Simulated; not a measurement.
Adsorption energy and surface dipole of Cl on the 1x1 (001) (indexed on the two-atom tetragonal cell) surface of TiAl (cut with top plane Ti), one in a 2x2 cell, started at the site 'hollow Ti-Ti-Ti-Ti over Al at depth 1.9 Å', worked from the runs' numbers; total energies count from the potentials' own zero.

These are PBE (plane waves to 420 eV, PAW) values and carry that method's errors.

Slab: 21 atoms, 7.9 Å thick at the start under the adsorbate (thin: gaps and levels are the slab's own); k 5x5x1, smearing 0.1 eV, dipole-corrected; 8 atoms held, the rest relaxed; held to the start's symmetry, so lower structures may exist; no spin, no spin-orbit, no U, no dispersion correction. At the end it is bonded to 4 Ti. In PBE it is, or lies within 0.03 eV of, the lowest of the starts that converged.

| quantity | value |
|---|---|
| slab with the adsorbate | -35376.838 eV |
| clean slab, same cell and mesh | -34293.689 eV |
| reference, ½ Cl2(g) | -1079.444 eV |
| area of the cell | 31.93 Å² |
| change of the step from the bottom to the top vacuum level | -0.349 eV |

### Question
What is the adsorption energy against this reference?

### Answer
E(slab + adsorbate) − E(slab) − E(reference) = -3.70 eV, so in this state the adsorbate is more stable than in the reference, at a coverage of 3.13 a nm².

### Question
What dipole does adsorption add to the slab along the outward normal (Helmholtz relation, ε₀ = 0.005526 e/(V·Å))?

### Answer
p = −ε₀·A·ΔV = 0.062 e·Å = 0.30 D; its positive end points to the vacuum, which lowers the vacuum level.
